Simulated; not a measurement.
Start from a 10-atom supercell of KNbO3 in the cubic perovskite structure (space group Pm-3m, No. 221) at its relaxed geometry.

```xyz
10
Lattice="4.0266 -4.0266 0.0000 0.0000 4.0266 -4.0266 0.0000 4.0266 4.0266" Properties=species:S:1:pos:R:3 pbc="T T T"
K      0.0000     0.0000     0.0000
K      0.0000     4.0266     0.0000
Nb     2.0133     2.0133     2.0133
Nb     2.0133     2.0133    -2.0133
O      0.0000     2.0133     2.0133
O      0.0000     2.0133    -2.0133
O      2.0133     2.0133     0.0000
O      2.0133    -2.0133     0.0000
O      2.0133     0.0000     2.0133
O      2.0133     0.0000    -2.0133
```

The values are results of Kohn–Sham DFT with the PBE functional, run with PAW and 420 eV plane waves, without spin-orbit coupling, earlier PAW set, not measurements.

Before the change:

| Item | Value |
|---|---|
| Mean distance from the defect site to its nearest host atoms | 2.85 Å |
| Pressure | 0.0 GPa |

Modification: a neutral K vacancy, atoms relaxed at fixed cell, starting from a slightly rattled geometry.

How does this affect the mean distance from the defect site to its nearest host atoms, pressure and largest displacement of a host atom from its site in the perfect cell?

The mean distance from the defect site to its nearest host atoms shrinks by 0.06 Å, from 2.85 Å to 2.79 Å; the pressure goes from zero to -1.8 GPa; the largest displacement of a host atom from its site in the perfect cell amounts to 0.17 Å.

The magnetic state is the one reached from the starting moments; the real material's order can differ, and small cells can't hold many antiferromagnetic ones. In so small a cell the defect repeats every few ångströms: this is an ordered compound, not a dilute defect. A case with no gap was solved on a k-mesh chosen for an insulator, which is coarse for it. No Hubbard U is applied, and correlation can decide whether such a compound is a metal. Many cubic perovskites are stable only at high temperature; tilts and polar distortions were not tested. The defect cell is spin-polarised and ends with 1.0 μB. This is not the structure that KNbO3 has at room temperature and ambient pressure.
